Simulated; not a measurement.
Consider this model of liquid or glassy (it is in mid-quench) Si$_{24}$C$_{40}$. The frame is taken from the quench, at a set temperature of 2537 K (mean kinetic temperature of the ramp that ends there 2818 K), run with the CHGNet potential and a short-range wall. The volume is set by the preparation, not predicted. It is a model cell: composition and starting density were chosen by hand, and all elements were melted together. Levels lie close to the Fermi energy in this frame, and no moments were tried. The stretch lasted under a few ps.

```xyz
64
Lattice="8.6086 0.0000 0.0000 0.0000 8.6086 0.0000 0.0000 0.0000 8.6086" Properties=species:S:1:pos:R:3 pbc="T T T"
Si     5.2684     3.7174     2.6573
Si     2.4063     1.8667     7.4915
Si     5.8347     2.6426     0.5537
Si     1.0261     2.1248     3.9466
Si     7.0552     8.3153     2.2742
Si     5.5379     6.5725     0.8301
Si     3.6086     4.7198     4.8560
Si     2.5458     7.6293     3.5395
Si     1.3519     4.6707     0.3987
Si     3.5005     2.1526     3.6910
Si     4.2021     8.0760     6.0082
Si     6.4790     5.8824     3.3500
Si     1.8243     6.0588     6.4774
Si     0.1625     5.1700     5.0646
Si     8.2299     7.1202     0.1864
Si     4.9982     0.2339     0.6217
Si     6.6406     1.9610     5.0823
Si     1.0059     3.2313     6.0815
Si     6.5794     6.0616     6.3002
Si     7.9615     1.2801     8.2041
Si     2.0993     7.6565     0.6374
Si     1.2966     0.1467     6.3146
Si     5.9482     3.4175     6.5268
Si     2.6882     1.3747     1.6971
C      8.4398     6.8678     4.1787
C      7.2012     5.8225     1.7534
C      7.0400     4.8390     4.7265
C      0.4815     2.9520     0.9999
C      4.7748     6.2540     5.9488
C      3.1156     4.4250     0.2566
C      5.7919     0.6175     7.7501
C      6.7971     3.3263     4.0048
C      4.4573     2.6417     5.7193
C      8.6077     2.6709     2.3054
C      6.6874     1.0130     1.0205
C      6.3483     0.1882     3.9544
C      1.7792     4.7195     4.2589
C      4.5541     5.4703     3.4040
C      3.7091     5.2350     6.8772
C      6.5558     5.6908     8.1065
C      2.4719     0.7703     3.5677
C      3.1261     0.6345     0.1423
C      7.5639     3.6122     2.6785
C      3.1733     4.3490     1.6459
C      2.5871     7.6026     5.4003
C      7.8098     7.6044     6.3531
C      3.9667     4.3754     7.8464
C      0.0431     5.8275     1.7289
C      3.6250     5.6724     2.2594
C      0.2748     8.0970     1.7324
C      6.7258     4.4348     1.9068
C      0.9734     6.3686     8.1503
C      5.1495     0.1441     4.3904
C      1.9807     3.6506     3.3638
C      3.4879     1.6833     6.1247
C      0.9043     2.3286     8.5029
C      4.0866     2.7477     1.9822
C      3.6544     6.7594     1.3199
C      0.5445     7.0868     2.7013
C      5.7187     4.3930     8.3731
C      6.2395     1.5857     7.0500
C      8.3530     8.0462     5.0895
C      8.3760     1.3565     5.2288
C      8.5829     8.3501     7.3342
```

Level of theory: PBE, scalar-relativistic without spin-orbit coupling (plane waves to 420 eV, PAW). Sampling: one k-point at (1/4, 1/4, 1/4); Fermi-Dirac width 0.1 eV; no spin polarisation. One k-point is coarse where levels lie close to the Fermi energy, as here: forces can move by some tenths of an eV/Å on a denser mesh.

Task: What static pressure (without the ions' kinetic part) does the frame have on this sampling and cutoff?

Result: 12.41 GPa

Task: Predict the force on each atom.

Result: 
| atom | Fx | Fy | Fz |
|---|---|---|---|
| Si1 | 2.08 | 2.95 | 4.91 |
| Si2 | -0.91 | -0.66 | 0.67 |
| Si3 | 0.01 | 1.01 | 0.20 |
| Si4 | -2.14 | -1.92 | -1.35 |
| Si5 | 0.37 | 1.98 | -0.11 |
| Si6 | 0.13 | 1.59 | -0.86 |
| Si7 | 0.25 | 0.35 | 0.93 |
| Si8 | -1.09 | -2.52 | -0.16 |
| Si9 | -3.25 | 1.69 | 1.44 |
| Si10 | 2.35 | 3.09 | 4.02 |
| Si11 | 1.36 | 1.14 | -1.35 |
| Si12 | -1.60 | 2.21 | 3.39 |
| Si13 | 1.39 | 0.49 | 0.74 |
| Si14 | 1.80 | 1.56 | -0.71 |
| Si15 | -3.12 | 0.56 | 0.34 |
| Si16 | -2.27 | -1.69 | 0.51 |
| Si17 | 0.64 | -4.15 | 0.04 |
| Si18 | -0.54 | -0.54 | 0.54 |
| Si19 | -0.06 | 0.68 | 0.44 |
| Si20 | -0.79 | -0.65 | -0.89 |
| Si21 | 0.97 | -0.87 | -0.56 |
| Si22 | 1.87 | 1.72 | -3.04 |
| Si23 | -0.88 | 1.13 | 3.02 |
| Si24 | -0.45 | 0.58 | 0.22 |
| C25 | 1.31 | 3.93 | -2.71 |
| C26 | 0.36 | -2.81 | -1.46 |
| C27 | -0.85 | -2.31 | 0.04 |
| C28 | 1.96 | 2.03 | 2.06 |
| C29 | -1.52 | -1.00 | 2.54 |
| C30 | -2.01 | -1.47 | 0.97 |
| C31 | -2.69 | -3.22 | -2.00 |
| C32 | -0.47 | 4.00 | -2.86 |
| C33 | -1.77 | -0.12 | -2.84 |
| C34 | -1.42 | 2.21 | 0.14 |
| C35 | 1.24 | 2.28 | 1.17 |
| C36 | 0.31 | 0.85 | -1.37 |
| C37 | 1.14 | -0.39 | -0.26 |
| C38 | 0.24 | -0.80 | -0.74 |
| C39 | -1.15 | 5.11 | -6.77 |
| C40 | -1.09 | -0.50 | -0.64 |
| C41 | -2.19 | 2.35 | -2.76 |
| C42 | -0.12 | -1.51 | -0.09 |
| C43 | 2.34 | -4.71 | 2.02 |
| C44 | 0.91 | 0.20 | 1.69 |
| C45 | -3.63 | -1.17 | 2.30 |
| C46 | -0.52 | 0.92 | -1.95 |
| C47 | 4.53 | -0.38 | 2.65 |
| C48 | 1.48 | 1.36 | 1.77 |
| C49 | 0.66 | -2.43 | -0.07 |
| C50 | -0.51 | 1.07 | -0.22 |
| C51 | 1.12 | 0.32 | -0.19 |
| C52 | 6.61 | -2.62 | -2.01 |
| C53 | -1.23 | -0.62 | 1.76 |
| C54 | 1.95 | -1.30 | 1.35 |
| C55 | 2.86 | 1.23 | -1.15 |
| C56 | -1.03 | -2.19 | -1.39 |
| C57 | -2.13 | -1.73 | -2.68 |
| C58 | -0.75 | 0.30 | 0.88 |
| C59 | 0.73 | -3.70 | 2.78 |
| C60 | -0.72 | -1.09 | -3.33 |
| C61 | 2.84 | 2.53 | -0.88 |
| C62 | -1.34 | -1.86 | -0.35 |
| C63 | 3.31 | -1.73 | -1.46 |
| C64 | -4.86 | -0.80 | 3.68 |
(forces in eV/Å)
